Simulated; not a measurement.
Consider the following.

```yaml
crystal:
  lattice:
    - [2.09361, 1.20875, 3.69134]
    - [-2.09361, 1.20875, 3.69134]
    - [0.00000, -2.41749, 3.69134]
  atoms:
    - { symbol: Ge, position: [0.99213, 0.99213, 0.99213] }
    - { symbol: Te, position: [0.52888, 0.52888, 0.52888] }
```

Computed with r2SCAN with spin-orbit coupling, rigid bands (plane waves, PAW). Cell: cell and atoms relaxed with r2SCAN.

Question: What conductivity effective mass do dilute holes have at 300 K?

Answer: 0.195 (x), 0.195 (y), 0.29 (z) mₑ.

Question: What conductivity effective mass do dilute electrons have at 300 K?

Answer: 0.33 (x), 0.33 (y), 0.109 (z) mₑ.

Question: And the band gap?

Answer: 0.47 eV at this level; semilocal functionals usually fall short of the measured gap.

Rigid bands, one relaxation time for all states, no polarons.
